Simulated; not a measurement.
System: ScB (model structure, started from the rocksalt type, Fm-3m, No. 225, 2 atoms in the cell). Method: HSE06 (plane waves, PAW).

The input as run:

Input:
```yaml
crystal:
  lattice:
    - [0.0, 2.4436266112, 2.4436266112]
    - [2.4436266112, 0.0, 2.4436266112]
    - [2.4436266112, 2.4436266112, 0.0]
  atoms:
    - { symbol: B, position: [0.0, 0.0, 0.0] }
    - { symbol: Sc, position: [0.5, 0.5, 0.5] }
basis:
  ecutwfc: 460
  ecutrho_ratio: 4
  xc_grid: 2
kpoints:
  mp_grid: { grid: [10, 10, 10] }
hamiltonian:
  xc: hse06
  dispersion: none
  pseudopotentials: { kind: paw }
scf:
  occupations: { method: fermi_dirac, width: 0.05 }
  convergence: { dr2_threshold: 0.0000000002 }
output:
  forces: true
  stress: true
  eigenvalues: true
```

How many irreducible k-points, plane waves at Γ does the program set up, and what pressure does the run end with?

47 irreducible k-points, 645 plane waves at Γ; P = 3.34 GPa, so the cell is compressed on average and its volume would grow at this level.

Output (set-up and result lines):

```
WARN output.stress: scf.exx.energy_threshold = 1e-6 eV is looser than the 2e-8 eV advised for a stress under a hybrid functional (1e-8 eV for each atom of the …
Crystal: 2 atoms, lattice volume = 29.183 Å³
Basis set: ecut = 460 eV, 645 PW (Γ), exchange–correlation on 50×50×50 points (8 copies of the dense FFT grid, shifted against one another)
Bands: 11, of which v1, the nominal top of the filled ones, is band 7 counted from 1 (6 counted from 0)
Symmetry: 48 space group operations
Space group: Fm-3m (ITA 225), of the structure as read, at distance tolerance 3.1e-5 Å
k-points: 47 of 1000
SCF iter   1: F=—  HF=-2291.314585 eV  |F-HF|=—  |Δ(HF+E_count)|=         —  Δρ=2.14e-3  dr2=1.90e-3
SCF iter   2: F=—  HF=-2291.314593 eV  |F-HF|=—  |Δ(HF+E_count)|=   7.67e-6  Δρ=1.06e-3  dr2=4.23e-4
  ...
SCF 1 converged in 7 iterations: F = -2291.314572 eV  dr2 = 1.48e-10
Crystal: 2 atoms, lattice volume = 29.183 Å³
Initial density: handed on by an earlier stage of this run
Crystal: 2 atoms, lattice volume = 29.183 Å³
SCF iter   7: F=—  HF=-2291.356063 eV  |F-HF|=—  |Δ(HF+E_count)|=   2.42e-9  Δρ=7.27e-7  dr2=2.01e-10
SCF iter   8: F=-2291.356063 eV  HF=-2291.356063 eV  |F-HF|=9.09e-13  |Δ(HF+E_count)|=  5.37e-11  Δρ=2.05e-8  dr2=4.36e-11
SCF 3 converged in 8 iterations: F = -2291.356063 eV  dr2 = 4.36e-11
Free energy (F): -2291.356064 eV
Internal energy: -2291.333809 eV  (E = F + TS)
E sigma→0 (E₀):  -2291.344936 eV
Fermi energy:    9.403943 eV
--- Forces (eV/Å), atoms counted from 1 ---
  atom   1  B     -0.00000000     0.00000000     0.00000000
  atom   2  Sc     0.00000000     0.00000000     0.00000000
--- Stress (GPa, compression-positive) ---
        3.336501      -0.000000      -0.000000
       -0.000000       3.336501      -0.000000
        0.000000       0.000000       3.336501
  P = ⅓ Tr σ = 3.3365 GPa (33.365 kbar)
```

The PAW data were made under PBE.

Note: the run warned that the count of filled bands differs between k points. Note: PBE has no gap here, and a hybrid on a coarse mesh can open a false one. Note: the relaxation could raise the start's symmetry but not lower it, so the cell can be a saddle point. Note: cell and atoms aren't relaxed at this level (pressure 3.3 GPa).

Computing time: around 3 core-minutes (rough).

A model structure was made by putting elements into a prototype or built by hand; it is no filed structure, need not be a known phase, and can be a saddle point held by its symmetry.
